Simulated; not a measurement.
PbS (Cmcm, No. 63, 4 atoms in the cell; start mp-1018115; high-pressure phase), treated with PBEsol (plane waves, PAW).

Settings: plane-wave cutoff 500 eV, 10×10×10 k mesh, gaussian smearing 0.02 eV, scalar-relativistic PAW data made under PBE.

Cell (relaxed at this level):

```xyz
4
Lattice="2.0495 -5.7946 0.0000 2.0495 5.7946 0.0000 0.0000 0.0000 4.2338" Properties=species:S:1:pos:R:3 pbc="T T T"
Pb     2.0495    -4.3240     3.1754
Pb     2.0495     4.3240     1.0585
S      2.0495    -1.6357     3.1754
S      2.0495     1.6357     1.0585
```

Question: Give the computed band gap.

Answer: 
band gap: 1.03 eV (on the SCF k mesh)

Note: the relaxation could not lower the start's symmetry, so the cell can be a saddle point above a distorted one.

Spin–orbit coupling is not included; with these elements it can move the gap by several tenths of an eV or more.

Computed values are for the static lattice.

The result took very roughly 5 core-minutes.

A start named mp-… is a Materials Project structure, which need not be a measured phase.

The program is an electronic-structure code.
